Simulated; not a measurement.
Enthalpy of formation of SiSn (model structure, started from the h-BN type, P6₃/mmc, No. 194, 4 atoms in the cell) at several levels of theory

No measured value is used here.

```tsv
level (code)	value (eV/atom)
PBE	0.400
PBEsol	0.404
PBE-D3(BJ)	0.445
```

Density-functional levels without +SOC have no spin–orbit coupling, which shifts binding energies of heavy elements. Values are static-lattice energies at 0 K against β-Sn (white tin, not the low-temperature α form) and diamond-type Si. Each level is taken at its own relaxed cell, in which the layers have closed up (PBE: a = 4.72 Å, c = 5.64 Å with two layers per cell), so this is no van der Waals layered crystal like h-BN. The program's density-functional and Hartree–Fock values are scalar-relativistic unless marked +SOC, with PAW data made under PBE.

A model structure was made by putting elements into a prototype or built by hand; it is no filed structure, need not be a known phase, and can be a saddle point held by its symmetry.

The program is a first-principles code.
